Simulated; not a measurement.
Defect migration in BeS (F-43m): Be vacancy, charge state -2. These are PBE, PAW (plane waves to 420 eV) values and carry that method's errors.

64-site cell at the relaxed PBE lattice, a 2×2×2 k-point mesh shifted by half a step, smearing 0.01 eV, spin-restricted, no finite-size correction. Static, classical nuclei. The charge state is imposed; whether it is stable for some Fermi level was not computed. Forms of the defect that were not tried may lie lower.

Relaxed starting cell (atoms counted from 1):

```yaml
crystal:
  lattice:
    - [9.75207, 0.00000, 0.00000]
    - [0.00000, 9.75207, 0.00000]
    - [0.00000, 0.00000, 9.75207]
  atoms:
    - { symbol: Be, position: [0.00007, 0.00002, 0.50056] }
    - { symbol: Be, position: [0.00008, 0.50002, 0.00054] }
    - { symbol: Be, position: [0.00005, 0.50000, 0.50054] }
    - { symbol: Be, position: [0.50002, 0.00002, 0.00055] }
    - { symbol: Be, position: [0.50005, 0.00001, 0.50055] }
    - { symbol: Be, position: [0.50004, 0.50001, 0.00055] }
    - { symbol: Be, position: [0.50006, 0.50000, 0.50054] }
    - { symbol: S, position: [0.12684, 0.12682, 0.12735] }
    - { symbol: S, position: [0.12479, 0.12474, 0.62619] }
    - { symbol: S, position: [0.12479, 0.62565, 0.12529] }
    - { symbol: S, position: [0.12513, 0.62397, 0.62451] }
    - { symbol: S, position: [0.62568, 0.12474, 0.12527] }
    - { symbol: S, position: [0.62404, 0.12505, 0.62455] }
    - { symbol: S, position: [0.62404, 0.62399, 0.12560] }
    - { symbol: S, position: [0.62522, 0.62517, 0.62569] }
    - { symbol: Be, position: [0.00539, 0.24701, 0.24755] }
    - { symbol: Be, position: [0.99471, 0.24700, 0.75359] }
    - { symbol: Be, position: [0.99471, 0.75305, 0.24756] }
    - { symbol: Be, position: [0.00542, 0.75299, 0.75352] }
    - { symbol: Be, position: [0.50028, 0.24915, 0.24970] }
    - { symbol: Be, position: [0.49980, 0.24913, 0.75142] }
    - { symbol: Be, position: [0.49982, 0.75091, 0.24970] }
    - { symbol: Be, position: [0.50031, 0.75086, 0.75139] }
    - { symbol: S, position: [0.12511, 0.37603, 0.37656] }
    - { symbol: S, position: [0.12480, 0.37439, 0.87582] }
    - { symbol: S, position: [0.12479, 0.87529, 0.37494] }
    - { symbol: S, position: [0.12685, 0.87319, 0.87374] }
    - { symbol: S, position: [0.62522, 0.37484, 0.37539] }
    - { symbol: S, position: [0.62404, 0.37603, 0.87551] }
    - { symbol: S, position: [0.62405, 0.87499, 0.37655] }
    - { symbol: S, position: [0.62566, 0.87527, 0.87582] }
    - { symbol: Be, position: [0.24701, 0.00536, 0.24752] }
    - { symbol: Be, position: [0.24702, 0.99461, 0.75357] }
    - { symbol: Be, position: [0.24920, 0.50028, 0.24968] }
    - { symbol: Be, position: [0.24923, 0.49973, 0.75140] }
    - { symbol: Be, position: [0.75307, 0.99468, 0.24753] }
    - { symbol: Be, position: [0.75305, 0.00534, 0.75358] }
    - { symbol: Be, position: [0.75091, 0.49976, 0.24971] }
    - { symbol: Be, position: [0.75091, 0.50026, 0.75139] }
    - { symbol: S, position: [0.37606, 0.12505, 0.37657] }
    - { symbol: S, position: [0.37442, 0.12473, 0.87581] }
    - { symbol: S, position: [0.37492, 0.62517, 0.37538] }
    - { symbol: S, position: [0.37608, 0.62399, 0.87548] }
    - { symbol: S, position: [0.87532, 0.12475, 0.37493] }
    - { symbol: S, position: [0.87327, 0.12680, 0.87376] }
    - { symbol: S, position: [0.87501, 0.62401, 0.37656] }
    - { symbol: S, position: [0.87531, 0.62564, 0.87580] }
    - { symbol: Be, position: [0.24705, 0.24699, 0.00588] }
    - { symbol: Be, position: [0.24920, 0.24915, 0.50081] }
    - { symbol: Be, position: [0.24708, 0.75301, 0.99518] }
    - { symbol: Be, position: [0.24925, 0.75087, 0.50028] }
    - { symbol: Be, position: [0.75306, 0.24701, 0.99520] }
    - { symbol: Be, position: [0.75092, 0.24914, 0.50032] }
    - { symbol: Be, position: [0.75306, 0.75304, 0.00590] }
    - { symbol: Be, position: [0.75091, 0.75090, 0.50078] }
    - { symbol: S, position: [0.37605, 0.37602, 0.12560] }
    - { symbol: S, position: [0.37491, 0.37484, 0.62570] }
    - { symbol: S, position: [0.37443, 0.87528, 0.12530] }
    - { symbol: S, position: [0.37608, 0.87496, 0.62452] }
    - { symbol: S, position: [0.87532, 0.37440, 0.12529] }
    - { symbol: S, position: [0.87501, 0.37602, 0.62455] }
    - { symbol: S, position: [0.87328, 0.87323, 0.12734] }
    - { symbol: S, position: [0.87531, 0.87528, 0.62617] }
```
Cell charge -2.

End state 1 differs by these moves (Å; atoms that move under 0.08 Å are left out):

| atom | element | Δx | Δy | Δz |
|---|---|---|---|---|
| 18 | Be | 0.00 | 2.38 | -2.38 |
| 32 | Be | 0.00 | -0.09 | 0.08 |
| 50 | Be | 0.00 | -0.08 | 0.08 |

Q: Estimate the forward and backward barriers to end state 1 that PBE, PAW returns for this input.

A: forward 1.57 eV, backward 1.57 eV; at the saddle point atom 18 has neighbours S at 1.97, 2 S at 2.43, 2 S at 2.45 Å. The saddle point's order was not checked, and it lies on a symmetry element of the cell, where a band can be held.
